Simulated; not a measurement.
Consider the following.

End structure of Li on the 1x1 (110) surface of zinc-blende InP (cut with top plane In + P), one in a 1x1 cell, started at the site 'top In':

```yaml
crystal:
  lattice:
    - [4.21436, 0.00000, 0.00000]
    - [0.00000, 5.96000, 0.00000]
    - [0.00000, 0.00000, 27.50000]
  atoms:
    - { symbol: In, position: [0.50000, 0.55028, 0.36260] }
    - { symbol: P, position: [0.00000, 0.76054, 0.33871] }
    - { symbol: In, position: [0.00000, 0.97719, 0.42064] }
    - { symbol: P, position: [0.50000, 0.22817, 0.42353] }
    - { symbol: In, position: [0.50000, 0.47988, 0.50084] }
    - { symbol: P, position: [0.00000, 0.73295, 0.49939] }
    - { symbol: In, position: [0.00000, 0.97500, 0.57685] }
    - { symbol: P, position: [0.50000, 0.23323, 0.57831] }
    - { symbol: In, position: [0.50000, 0.50264, 0.65594] }
    - { symbol: P, position: [0.00000, 0.77315, 0.66052] }
    - { symbol: Li, position: [0.50000, 0.01107, 0.67150] }
```

Slab: 11 atoms, 8.9 Å thick at the start under the adsorbate (thin: gaps and levels are the slab's own); k 6x4x1, smearing 0.01 eV, dipole-corrected; 4 atoms held, the rest relaxed; start symmetry kept, larger cells not searched; spin-polarised, ending with about 0.8 μB a cell, a fractional moment that goes with overlapping bands (a metal, so levels read on this coarse k-mesh are rough); orders that need a larger cell were not tried, no spin-orbit, no U, no dispersion correction. At the end it is bonded to 2 In + 2 P. In PBE it is, or lies within 0.03 eV of, the lowest of the starts that converged.

A negative adsorption energy means that the adsorbate is more stable on the surface than in its reference.

**Question.** What adsorption energy against an atom of bcc Li does PBE give?

**Answer.** -0.50 eV

**Question.** How far below the top vacuum level is the highest filled level on the k-mesh (PBE)?

**Answer.** 3.98 eV

**Question.** What change of the step from the bottom to the top vacuum level, against the clean slab does PBE give?

**Answer.** -0.70 eV
